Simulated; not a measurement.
Cell and atoms of amorphous Al$_{28}$O$_{43}$Ag$_{2}$:

```yaml
crystal:
  lattice:
    - [9.14938, -0.10736, -0.05564]
    - [-0.10736, 9.92295, -0.27996]
    - [-0.05564, -0.27996, 9.21027]
  atoms:
    - { symbol: Al, position: [0.21272, 0.54278, 0.40962] }
    - { symbol: Al, position: [0.86911, 0.72024, 0.83193] }
    - { symbol: Al, position: [0.37222, 0.13170, 0.71402] }
    - { symbol: Al, position: [0.55859, 0.58195, 0.29090] }
    - { symbol: Al, position: [0.90074, 0.19246, 0.59991] }
    - { symbol: Al, position: [0.32292, 0.25344, 0.29623] }
    - { symbol: Al, position: [0.35212, 0.48241, 0.09046] }
    - { symbol: Al, position: [0.84658, 0.67211, 0.15538] }
    - { symbol: Al, position: [0.22414, 0.63853, 0.73021] }
    - { symbol: Al, position: [0.37375, 0.91567, 0.91953] }
    - { symbol: Al, position: [0.37811, 0.81401, 0.21666] }
    - { symbol: Al, position: [0.93093, 0.70617, 0.49131] }
    - { symbol: Al, position: [0.85351, 0.42051, 0.38736] }
    - { symbol: Al, position: [0.15925, 0.36981, 0.82110] }
    - { symbol: Al, position: [0.65635, 0.96072, 0.70429] }
    - { symbol: Al, position: [0.96391, 0.11647, 0.26456] }
    - { symbol: Al, position: [0.61019, 0.18129, 0.47444] }
    - { symbol: Al, position: [0.64949, 0.48436, 0.92837] }
    - { symbol: Al, position: [0.69939, 0.90037, 0.34993] }
    - { symbol: Al, position: [0.35094, 0.83723, 0.57564] }
    - { symbol: Al, position: [0.92556, 0.39274, 0.09649] }
    - { symbol: Al, position: [0.61675, 0.63820, 0.62989] }
    - { symbol: Al, position: [0.89958, 0.19598, 0.88808] }
    - { symbol: Al, position: [0.07958, 0.92949, 0.07609] }
    - { symbol: Al, position: [0.12895, 0.96151, 0.44780] }
    - { symbol: Al, position: [0.42640, 0.41828, 0.59439] }
    - { symbol: Al, position: [0.10680, 0.65501, 0.00899] }
    - { symbol: Al, position: [0.20713, 0.19137, 0.03011] }
    - { symbol: O, position: [0.47238, 0.90287, 0.08042] }
    - { symbol: O, position: [0.27075, 0.66410, 0.54537] }
    - { symbol: O, position: [0.27366, 0.01163, 0.60302] }
    - { symbol: O, position: [0.22270, 0.78215, 0.09073] }
    - { symbol: O, position: [0.01089, 0.53945, 0.43445] }
    - { symbol: O, position: [0.81108, 0.64943, 0.63190] }
    - { symbol: O, position: [0.30490, 0.87428, 0.38348] }
    - { symbol: O, position: [0.23293, 0.52311, 0.95328] }
    - { symbol: O, position: [0.53799, 0.51908, 0.08382] }
    - { symbol: O, position: [0.76955, 0.04569, 0.26756] }
    - { symbol: O, position: [0.05076, 0.95056, 0.26278] }
    - { symbol: O, position: [0.95163, 0.08065, 0.02826] }
    - { symbol: O, position: [0.31848, 0.78980, 0.78448] }
    - { symbol: O, position: [0.49335, 0.02259, 0.80506] }
    - { symbol: O, position: [0.29257, 0.38265, 0.43142] }
    - { symbol: O, position: [0.65316, 0.01027, 0.51294] }
    - { symbol: O, position: [0.26169, 0.46196, 0.69383] }
    - { symbol: O, position: [0.99913, 0.55797, 0.13186] }
    - { symbol: O, position: [0.54490, 0.80092, 0.61240] }
    - { symbol: O, position: [0.99690, 0.29010, 0.73606] }
    - { symbol: O, position: [0.27978, 0.23392, 0.84370] }
    - { symbol: O, position: [0.06136, 0.31277, 0.98887] }
    - { symbol: O, position: [0.04370, 0.83673, 0.55082] }
    - { symbol: O, position: [0.16379, 0.17406, 0.22415] }
    - { symbol: O, position: [0.83676, 0.76833, 0.33366] }
    - { symbol: O, position: [0.77497, 0.34134, 0.96783] }
    - { symbol: O, position: [0.48425, 0.24691, 0.61488] }
    - { symbol: O, position: [0.74914, 0.52486, 0.27008] }
    - { symbol: O, position: [0.76123, 0.85822, 0.80955] }
    - { symbol: O, position: [0.34954, 0.31016, 0.11414] }
    - { symbol: O, position: [0.91357, 0.30143, 0.25261] }
    - { symbol: O, position: [0.77140, 0.62008, 0.96555] }
    - { symbol: O, position: [0.77187, 0.29623, 0.50219] }
    - { symbol: O, position: [0.79468, 0.11331, 0.73832] }
    - { symbol: O, position: [0.95496, 0.78779, 0.02679] }
    - { symbol: O, position: [0.00943, 0.11593, 0.46765] }
    - { symbol: O, position: [0.56250, 0.50953, 0.75557] }
    - { symbol: O, position: [0.33512, 0.58451, 0.25800] }
    - { symbol: O, position: [0.56119, 0.76476, 0.29084] }
    - { symbol: O, position: [0.54345, 0.52802, 0.48006] }
    - { symbol: O, position: [0.49588, 0.19103, 0.32563] }
    - { symbol: O, position: [0.22040, 0.01505, 0.97462] }
    - { symbol: O, position: [0.04887, 0.64610, 0.81423] }
    - { symbol: Ag, position: [0.62117, 0.19704, 0.11424] }
    - { symbol: Ag, position: [0.71307, 0.93954, 0.03834] }
```

Methods: PBE, scalar-relativistic without spin-orbit coupling; r2SCAN, scalar-relativistic without spin-orbit coupling; HSE06, scalar-relativistic without spin-orbit coupling. Neutral PBE cell, which sets geometry, pressure and energy: sampling: a 2×2×2 Γ-centred mesh; Fermi-Dirac width 0.02 eV; no spin polarisation. Exact exchange is cut at the faces of this 9 Å cell, which leaves hybrid gaps a finite-size error.

It comes from a melt-quench run on a machine-learned potential (CHGNet), relaxed afterwards by DFT. O atoms were pushed apart under 1.9 Å during the dynamics, to hinder bonds among them. The hot cell started wider than the set density and was brought back towards it in steps. It is the lowest in DFT energy of 2 quenches. It is a model cell: composition and starting density were chosen by hand, and all elements were melted together. No dispersion term was used. Its density started from a set value of 3.39 and ended at 3.30 g/cm³. The quench (nominally 410 K/ps over its main leg) was far faster than any real one, so the model tends to hold more defects than a real film. A cell of this size samples the disorder only roughly. Volume and shape were free in the relaxation.

**Question.** Give the pressure, the energy against reference phases and the spacing of the highest filled and lowest empty levels.

**Answer.** 
```json
{
 "Pressure on a 2×2×2 Γ-centred mesh": "0.09 GPa",
 "Largest force and stress component on that mesh (the relaxation ran on the zone centre alone)": "0.04 eV/Å and 0.1 GPa",
 "Energy relative to corundum + Ag2O (Pn-3m) (lowest mix at this level among the phases computed, not always the ambient ones)": "0.179 eV/atom",
 "Level gap on a 2×2×2 Γ-centred mesh (PBE)": "1.62 eV",
 "Level gap at the zone centre (PBE)": "1.71 eV",
 "Level gap at the zone centre (r2SCAN)": "2.14 eV",
 "Level gap at the zone centre (HSE06)": "3.28 eV",
 "Distance between the nearest levels spread over more than a fifth of the atoms or a third of the atoms of their main element (six at least) (PBE, zone centre)": "2.90 eV"
}
```

**Question.** At PBE and the zone centre, how localised are the states just below and above the Fermi level (participation number: the atoms over which a state spreads)?

**Answer.** The highest filled state is spread over 3.6 atoms' worth, largest on Ag73, with weights by element (charge in smoothed Voronoi cells) O 0.48, Ag 0.48, Al 0.03. The lowest empty state is spread over 33.0 atoms' worth, largest on Ag72, with weights by element (charge in smoothed Voronoi cells) O 0.53, Al 0.30, Ag 0.18.

At PBE the levels at the filled edge of the gap are localised (band-tail or defect states), and the nearest spread-out levels lie 2.9 eV apart at the zone centre.

Cut-offs for bonds: Al-Al 2.66 Å, Al-O 2.22 Å, Al-Ag 2.93 Å, O-O 1.58 Å, O-Ag 2.53 Å, Ag-Ag 3.19 Å. Two cations that share two anions don't count as bonded, nor two that share one unless they lie closer than Al-Al 2.59 Å, Al-Ag 2.85 Å, Ag-Ag 3.10 Å.

Added carriers, by PBE, scalar-relativistic without spin-orbit coupling run with an electronic-structure code on the zone centre alone. Charged cells keep the cell fixed and stand in a uniform background, with no image correction, at a width of 0.01 eV; where the count is odd the moment is locked at 1 μB, unless the neutral cell bore moments. Each starts from the undistorted neutral geometry alone. PBE's self-interaction favours spread-out carriers, so it can miss traps that a hybrid finds.

**Question.** What happens at PBE when the cell takes an extra electron and the atoms relax?

**Answer.** Relaxation lowers the charged cell by 0.09 eV. The largest moves are Ag72 0.35 Å, O29 0.20 Å, Al11 0.09 Å, O38 0.08 Å. The level that holds the added charge spreads over 21.4 atoms' worth, most on Ag72 (weight 0.17): a partly localised carrier. Bonds broken: O38-Ag72 (a long contact that starts only just inside the cut-off, so any slight stretch counts as breaking). Made neutral again at that geometry, the cell lies +0.16 eV from the neutral start.

**Question.** What happens at PBE when the cell takes a hole and the atoms relax?

**Answer.** Relaxation lowers the charged cell by 0.65 eV. The largest moves are Ag72 0.23 Å, Ag73 0.21 Å, O57 0.20 Å, O40 0.17 Å. The level that was emptied spreads over 4.5 atoms' worth, most on Ag73 (weight 0.40): a localised (trapped) carrier, which neighbours of that atom can share. Bonds broken: O38-Ag72 (again the contact that starts only just inside the cut-off). Bonds formed: O40-Ag73. Made neutral again at that geometry, the cell lies +0.73 eV from the neutral start (a closed shell was imposed there, with levels 0.25 eV apart, so this is an upper bound).
